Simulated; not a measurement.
Band offsets of AlAs less Ge at a (110) junction, both in the zinc blende type on the lattice of GaAs strained by -3 %, plain interfaces, from a 7/7 superlattice relaxed at PBE. Every level ran on that geometry; hybrids on coarser meshes.

Methods: PBE (plane waves to 420 eV, PAW); HSE06 (plane waves to 420 eV, PAW); HSE06 with spin-orbit coupling (plane waves to 420 eV, PAW). Geometries and values that name no level are of the first. Values not marked SOC have no spin–orbit coupling; PBE gaps are too small against experiment. Its k-point mesh 8×6×1, Fermi–Dirac width 0.01 eV. HSE06 ran on meshes of its own (5×4×5, 4×3×1, 4×3×4); its edges and gaps are taken over the mesh and over extra points off it, mostly where PBE has its edges.

| level | valence offset (eV) | conduction offset (eV) | alignment |
|---|---|---|---|
| HSE06 | -1.22 | +0.24 | – |
| HSE06+SOC | -1.23 | +0.24 | type I |

**Question.** Why is there no PBE row?

**Answer.** PBE closes the gap, or all but closes it, in a layer or in the superlattice, so band counts don't tell its edges and its line-up can't be trusted.
